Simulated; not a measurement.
**Electron-phonon data for YIr$_{2}$ (Fd-3m)**

Given:

```
CELL_PARAMETERS angstrom
      0.00000     3.74644     3.74644
      3.74644     0.00000     3.74644
      3.74644     3.74644     0.00000
ATOMIC_POSITIONS crystal
  Y  0.50000 0.50000 0.50000
  Y  0.75000 0.75000 0.75000
  Ir 0.62500 0.12500 0.12500
  Ir 0.12500 0.12500 0.62500
  Ir 0.12500 0.62500 0.12500
  Ir 0.12500 0.12500 0.12500
```

The numbers are results of PBEsol, DFPT electron-phonon coupling, linearised Boltzmann equation (plane waves, PAW, scalar-relativistic), not measurements. Geometry: relaxed with this functional, without spin-orbit coupling.

```json
{
  "resistivity at 300 K": "71 μΩ·cm"
}
```

A metal at this level (no band gap). Only scattering by harmonic phonons is included (no impurities, grain boundaries, electron-electron scattering or thermal expansion). Spin-orbit coupling is left out, which matters with elements this heavy. Halving the electron mesh (20x20x20) moves the resistivity by up to 11 % at 300 K. Smearing 0.20 eV; phonons on a 3x3x3 q mesh, which this run doesn't test.

Formula and space group known from diffraction (Crystallography Open Database), not checked to be the room-temperature form: YIr2 (Fd-3m).
